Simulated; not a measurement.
Relaxed 64-atom cells of Zn(S,Se) in the zinc blende type, of low symmetry and near-random order, with the end members in the same type and cell. Left out are ordered and sheared cells and those that changed their type; one cell stands for each fraction.

Level of theory: PBE (plane waves to 420 eV, PAW). Spin–orbit coupling is left out; PBE gaps are too small against experiment.

```tsv
cell	fraction of Se	volume (Å³/atom)
ZnS	0	20.19
Zn8S7Se	0.1250	20.56
Zn4S3Se	0.2500	withheld
Zn2SSe	0.5000	21.81
Zn4SSe3	0.7500	22.66
ZnSe	1	23.56
```

Q: Fit y = y0 + (y1 − y0) x − b x (1 − x), with y0 and y1 the end rows to the rows shown by least squares, with x the second column and y the third, and predict the withheld row.

A: The fit gives b = 0.30, with a root-mean-square miss of 0.009 on the rows shown. At x = 0.2500 it predicts 20.98; the run gives 20.97, a miss of +0.01.
